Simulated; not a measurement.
Base system: ZnS in the zinc blende structure (space group F-43m, No. 216; a = 5.297 Å). Axes: x, y, z lie along the cube axes.

Structures relaxed with Kohn–Sham DFT with the LDA functional, run with PAW and 420 eV plane waves, without spin-orbit coupling.

Base:

Simulated powder pattern, Cu Kα1, λ = 1.54056 Å (kinematic, ideal powder, no thermal factors, no anomalous dispersion; the 8 strongest lines at most, above 2 %, up to 2θ = 90°):

```tsv
2θ (°)	I/Imax (%)	hkl
29.18	100	(111)
33.82	12	(200)
48.58	60	(220)
57.67	40	(311)
60.50	3.1	(222)
71.14	9.0	(400)
78.67	15	(331)
81.14	3.4	(420)
```

Perturbation: tensile biaxial strain of 1.00 % in the plane normal to [001], as in epitaxy on a mismatched substrate; the out-of-plane cell vector and the atoms relax.

### Question
Where do the lines fall after the change?

### Answer

Simulated powder pattern, Cu Kα1, λ = 1.54056 Å (kinematic, ideal powder, no thermal factors, no anomalous dispersion; the 8 strongest lines at most, above 2 %, up to 2θ = 90°):

| 2θ (°) | I/Imax (%) | hkl |
|---|---|---|
| 29.11 | 100 | (111) |
| 33.47 | 8.1 | (200) |
| 48.06 | 21 | (220) |
| 48.65 | 40 | (220) |
| 57.18 | 27 | (311) |
| 58.21 | 13 | (311) |
| 70.33 | 6.1 | (400) |
| 78.75 | 10 | (331) |

The indices name the base's cubic line from which each line comes, so the parts of a split line share them. The space group is now I-4m2 (No. 119).

Stability against distortions was not tested.
